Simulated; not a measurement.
System: cubic perovskite KMgF3. Method: r²SCAN (plane waves, PAW).

Run with plane-wave cutoff 560 eV, 8×8×8 k mesh, Fermi–Dirac smearing 0.01 eV, scalar-relativistic PAW data made under PBE.

Computed points:

```json
[
 {"V (Å³/atom)": "11.859", "E − E_lowest (meV/atom)": "12.40"},
 {"V (Å³/atom)": "12.111", "E − E_lowest (meV/atom)": "5.30"},
 {"V (Å³/atom)": "12.363", "E − E_lowest (meV/atom)": "1.28"},
 {"V (Å³/atom)": "12.616", "E − E_lowest (meV/atom)": "0.00"},
 {"V (Å³/atom)": "12.868", "E − E_lowest (meV/atom)": "1.19"},
 {"V (Å³/atom)": "13.120", "E − E_lowest (meV/atom)": "4.58"},
 {"V (Å³/atom)": "13.372", "E − E_lowest (meV/atom)": "9.94"}
]
```

Question: What bulk modulus B0 and pressure derivative B′ does a third-order Birch–Murnaghan fit give?

Answer: V0 = 12.615 Å³/atom, B0 = 78.1 GPa, B′ = 4.5 (fit to the energies at full precision).

Measured, for comparison: bulk modulus 75.1 GPa (room temperature, not corrected to a static lattice, sources range from 71.2 to 75.1; as tabulated in Vaitheeswaran et al. (2007), arXiv:cond-mat/0703621); equilibrium volume per atom 12.70 Å³/atom (room temperature, not corrected to a static lattice; as tabulated in Vaitheeswaran et al. (2007), arXiv:cond-mat/0703621). Computed less measured: bulk modulus +4.0 % (+4.0 % to +10 % over the range), equilibrium volume per atom -0.6 %. A static lattice is as a rule a little smaller and stiffer than an uncorrected measurement, which can account for part of this in the bulk modulus, equilibrium volume per atom.

Note: the relaxation could not lower the start's symmetry, so the cell can be a saddle point above a distorted one.

Static lattice: no zero-point or thermal effects.
